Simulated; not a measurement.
**Ta2N: tensor shear ε_xz = +1.65 %**

Consider Ta$_{2}$N in the anti-CdI2 type structure (space group P-3m1, No. 164; a = 3.051 Å, c = 4.800 Å; relaxed with 0.1 eV smearing). This is a hypothetical ordered cell built from the prototype, not a measured structure of Ta$_{2}$N. Axes: x lies along a and z along c of the hexagonal cell.

It is then changed as follows: a pure shear with ε_xz = ε_zx = 0.0165, atoms relaxed at fixed cell.

Calculations: PBEsol-D3(BJ), no spin-orbit coupling. k-mesh 22×22×12 (Γ-centred); smearing 0.1 eV (Fermi–Dirac).

| quantity | base | changed | shift |
|---|---|---|---|
| volume per atom | 12.89 Å³ | 12.89 Å³ | 0.00 Å³ |
| space group | P-3m1 (No. 164) | P-1 (No. 2) | – |
| energy relative to the base (free energy F) | 0 meV/atom | +6.2 meV/atom | +6.2 meV/atom |
| pressure (mean of the normal stresses, compression positive) | 0.0 GPa | 0.3 GPa | +0.3 GPa |
| band gap | zero | zero | – |
| stress (xx, yy, zz, yz, xz, xy; compression positive) | – | (0.3, 0.0, 0.5, -0.4, -4.7, 1.9) GPa | – |

Cost of the whole job for the changed cell (relaxation, final SCF and bands): around 11 core-minutes (rough).

The changed cell carries an imposed strain. No phonon test of stability was made. All final runs are without spin polarisation. An odd electron count without spin: Ta2N.
